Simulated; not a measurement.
System: Te vacancy in zinc-blende ZnTe (charge state +2). Method: PBE, PAW (plane waves to 420 eV).

64-site cell at the relaxed PBE lattice, one k-point at (0.250, 0.250, 0.250), smearing 0.01 eV, spin-restricted, no finite-size correction. Energies are static. Spin-orbit coupling is left out. The charge state is imposed; whether it is stable for some Fermi level was not computed. Forms of the defect that were not tried may lie lower.

Barriers: single points on a 2×2×2 k-point mesh shifted by half a step at the bands' geometries.

Relaxed starting cell (atoms counted from 1):

```yaml
crystal:
  lattice:
    - [12.36000, 0.00000, 0.00000]
    - [0.00000, 12.36000, 0.00000]
    - [0.00000, 0.00000, 12.36000]
  atoms:
    - { symbol: Zn, position: [0.99930, 0.99995, 0.99631] }
    - { symbol: Zn, position: [0.96984, 0.97053, 0.52924] }
    - { symbol: Zn, position: [0.99881, 0.50156, 0.99839] }
    - { symbol: Zn, position: [0.99994, 0.50365, 0.49991] }
    - { symbol: Zn, position: [0.50095, 0.99951, 0.99843] }
    - { symbol: Zn, position: [0.50300, 0.00058, 0.49985] }
    - { symbol: Zn, position: [0.49988, 0.50053, 0.99993] }
    - { symbol: Zn, position: [0.50121, 0.50182, 0.50139] }
    - { symbol: Te, position: [0.12471, 0.12530, 0.87574] }
    - { symbol: Te, position: [0.12470, 0.62558, 0.37547] }
    - { symbol: Te, position: [0.12473, 0.62528, 0.87544] }
    - { symbol: Te, position: [0.62496, 0.12533, 0.37547] }
    - { symbol: Te, position: [0.62466, 0.12539, 0.87544] }
    - { symbol: Te, position: [0.62464, 0.62530, 0.37551] }
    - { symbol: Te, position: [0.62460, 0.62523, 0.87539] }
    - { symbol: Zn, position: [0.96984, 0.27920, 0.22068] }
    - { symbol: Zn, position: [0.00000, 0.24966, 0.75380] }
    - { symbol: Zn, position: [0.99929, 0.74610, 0.25008] }
    - { symbol: Zn, position: [0.99892, 0.74831, 0.75172] }
    - { symbol: Zn, position: [0.50304, 0.24972, 0.25067] }
    - { symbol: Zn, position: [0.50115, 0.25126, 0.75202] }
    - { symbol: Zn, position: [0.50097, 0.74827, 0.24962] }
    - { symbol: Zn, position: [0.49988, 0.74975, 0.75064] }
    - { symbol: Te, position: [0.12774, 0.37764, 0.12351] }
    - { symbol: Te, position: [0.12189, 0.37791, 0.62809] }
    - { symbol: Te, position: [0.12106, 0.87268, 0.12283] }
    - { symbol: Te, position: [0.12775, 0.87342, 0.62772] }
    - { symbol: Te, position: [0.62479, 0.37562, 0.12529] }
    - { symbol: Te, position: [0.62479, 0.37573, 0.62587] }
    - { symbol: Te, position: [0.62418, 0.87469, 0.12481] }
    - { symbol: Te, position: [0.62479, 0.87517, 0.62576] }
    - { symbol: Zn, position: [0.27854, 0.97049, 0.22065] }
    - { symbol: Zn, position: [0.24908, 0.00054, 0.75375] }
    - { symbol: Zn, position: [0.24907, 0.50366, 0.25066] }
    - { symbol: Zn, position: [0.25065, 0.50187, 0.75197] }
    - { symbol: Zn, position: [0.74547, 0.99993, 0.25005] }
    - { symbol: Zn, position: [0.74765, 0.99953, 0.75171] }
    - { symbol: Zn, position: [0.74760, 0.50164, 0.24962] }
    - { symbol: Zn, position: [0.74908, 0.50050, 0.75063] }
    - { symbol: Te, position: [0.37700, 0.12840, 0.12353] }
    - { symbol: Te, position: [0.37726, 0.12252, 0.62807] }
    - { symbol: Te, position: [0.37499, 0.62542, 0.12530] }
    - { symbol: Te, position: [0.37511, 0.62547, 0.62587] }
    - { symbol: Te, position: [0.87210, 0.12170, 0.12287] }
    - { symbol: Te, position: [0.87279, 0.12841, 0.62776] }
    - { symbol: Te, position: [0.87405, 0.62483, 0.12480] }
    - { symbol: Te, position: [0.87453, 0.62542, 0.62577] }
    - { symbol: Zn, position: [0.24921, 0.24988, 0.99675] }
    - { symbol: Zn, position: [0.27920, 0.27985, 0.52994] }
    - { symbol: Zn, position: [0.25033, 0.74839, 0.99847] }
    - { symbol: Zn, position: [0.24922, 0.74661, 0.49998] }
    - { symbol: Zn, position: [0.74780, 0.25095, 0.99851] }
    - { symbol: Zn, position: [0.74598, 0.24985, 0.50001] }
    - { symbol: Zn, position: [0.74887, 0.74951, 0.99956] }
    - { symbol: Zn, position: [0.74773, 0.74836, 0.50117] }
    - { symbol: Te, position: [0.37727, 0.37792, 0.37261] }
    - { symbol: Te, position: [0.37508, 0.37575, 0.87559] }
    - { symbol: Te, position: [0.37704, 0.87339, 0.37856] }
    - { symbol: Te, position: [0.37498, 0.87518, 0.87554] }
    - { symbol: Te, position: [0.87274, 0.37768, 0.37858] }
    - { symbol: Te, position: [0.87452, 0.37558, 0.87550] }
    - { symbol: Te, position: [0.87203, 0.87266, 0.37179] }
    - { symbol: Te, position: [0.87410, 0.87472, 0.87493] }
```
Cell charge +2.

End state 1 differs by these moves (Å; atoms that move under 0.08 Å are left out):

| atom | element | Δx | Δy | Δz |
|---|---|---|---|---|
| 2 | Zn | 0.36 | 0.31 | -0.37 |
| 4 | Zn | -0.37 | 0.31 | -0.37 |
| 16 | Zn | 0.36 | -0.36 | 0.31 |
| 17 | Zn | -0.37 | -0.36 | 0.31 |
| 25 | Te | -0.01 | -3.16 | -3.16 |
| 32 | Zn | -0.35 | 0.34 | 0.34 |
| 35 | Zn | 0.35 | 0.34 | 0.34 |
| 45 | Te | -0.01 | -0.07 | -0.08 |
| 48 | Zn | 0.00 | 0.01 | 0.08 |
| 49 | Zn | -0.01 | -0.74 | -0.74 |
| 51 | Zn | 0.00 | 0.09 | 0.00 |
| 60 | Te | -0.01 | -0.08 | -0.08 |

Question: Give the forward and backward barriers to end state 1 at the level PBE, PAW.

Answer: forward 1.53 eV, backward 1.53 eV; at the saddle point atom 25 has neighbours Zn at 2.53, Zn at 2.72, Zn at 2.91 Å. The saddle point's order was not checked.
